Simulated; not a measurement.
# NH3 adsorbed on different surfaces

Computed with PBE-D3(BJ) (plane waves to 420 eV, PAW). Energies are static, against the free molecule and the relaxed surface, one molecule a surface cell, each from one prepared geometry; negative means bound. Cells are small and meshes coarse, so shifts of a tenth of an eV are possible. Spin was allowed only where an open shell was expected (on metallic slabs mostly not); no spin-orbit coupling or Hubbard U.

```csv
surface,adsorption energy (eV),of which D3 dispersion (eV)
beta-cristobalite SiO2(111) with single silanols,-0.77,-0.17
Si(111):Cl,-0.14,-0.10
beta-cristobalite SiO2(100) with geminal silanols,-0.79,-0.17
"alpha-Al2O3(0001), fully hydroxylated",-0.47,-0.19
wurtzite AlN(10-10),-1.85,-0.26
Si(100) with buckled dimers,-1.50,-0.17
```

Task: By what factor does the residence time at 573 K on the strongest binder exceed that on the weakest, for equal prefactors and if the molecule stays intact until it desorbs?

Result: Residence times go as exp(-E_ads / kT) with kT = 0.0494 eV, so the ratio is exp((1.85 - 0.14) / 0.0494) = about 10^15, for wurtzite AlN(10-10) over Si(111):Cl.

The cristobalite slab is an idealised model of a hydroxylated silica surface, not a relaxed bulk phase.
